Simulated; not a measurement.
A structure of (Ca,Sr)B6 alloy cell CaSrB12 (CaB6 type start) off equilibrium:

```
CELL_PARAMETERS angstrom
      4.16431     4.16432     4.16431
     -4.16431     4.16432    -4.16431
     -4.16431     4.16432     4.16431
ATOMIC_POSITIONS crystal
  Sr 0.00000 0.50000 0.50000
  Ca 0.00000 0.00000 0.00000
  Ca 0.50000 0.50000 0.00000
  Sr 0.50000 0.00000 0.50000
  B  0.64937 0.50076 0.34987
  B  0.64937 0.99924 0.85139
  B  0.14937 0.49924 0.85139
  B  0.14937 0.00076 0.34987
  B  0.35063 0.49924 0.65013
  B  0.35063 0.00076 0.14861
  B  0.85063 0.50076 0.14861
  B  0.85063 0.99924 0.65013
  B  0.64937 0.64937 0.50000
  B  0.64937 0.14937 0.00000
  B  0.14937 0.64937 0.00000
  B  0.14937 0.14937 0.50000
  B  0.35063 0.35063 0.50000
  B  0.35063 0.85063 0.00000
  B  0.85063 0.35063 0.00000
  B  0.85063 0.85063 0.50000
  B  0.49924 0.35063 0.65013
  B  0.50076 0.85063 0.14861
  B  0.00076 0.35063 0.14861
  B  0.99924 0.85063 0.65013
  B  0.50076 0.64937 0.34987
  B  0.49924 0.14937 0.85139
  B  0.99924 0.64937 0.85139
  B  0.00076 0.14937 0.34987
```

Computed with PBE (plane waves to 420 eV, PAW). Spin–orbit coupling is left out. Its k-point mesh 5×5×5, Fermi–Dirac width 0.05 eV.

Problem. What forces act on the atoms (eV/Å, in the order given), and what is the pressure?

Solution. 
| atom | Fx | Fy | Fz |
|---|---|---|---|
| Sr1 | 0.000 | 0.000 | 0.000 |
| Ca2 | 0.000 | 0.000 | 0.000 |
| Ca3 | 0.000 | 0.000 | 0.000 |
| Sr4 | 0.000 | 0.000 | 0.000 |
| B5 | -0.275 | 0.000 | 0.090 |
| B6 | -0.275 | 0.000 | -0.090 |
| B7 | -0.275 | 0.000 | -0.090 |
| B8 | -0.275 | 0.000 | 0.090 |
| B9 | 0.275 | 0.000 | -0.090 |
| B10 | 0.275 | 0.000 | 0.090 |
| B11 | 0.275 | 0.000 | 0.090 |
| B12 | 0.275 | 0.000 | -0.090 |
| B13 | 0.000 | -0.278 | 0.000 |
| B14 | 0.000 | -0.278 | 0.000 |
| B15 | 0.000 | -0.278 | 0.000 |
| B16 | 0.000 | -0.278 | 0.000 |
| B17 | 0.000 | 0.278 | 0.000 |
| B18 | 0.000 | 0.278 | 0.000 |
| B19 | 0.000 | 0.278 | 0.000 |
| B20 | 0.000 | 0.278 | 0.000 |
| B21 | 0.090 | 0.000 | -0.275 |
| B22 | -0.090 | 0.000 | -0.275 |
| B23 | -0.090 | 0.000 | -0.275 |
| B24 | 0.090 | 0.000 | -0.275 |
| B25 | -0.090 | 0.000 | 0.275 |
| B26 | 0.090 | 0.000 | 0.275 |
| B27 | 0.090 | 0.000 | 0.275 |
| B28 | -0.090 | 0.000 | 0.275 |

Pressure: 0.64 GPa.
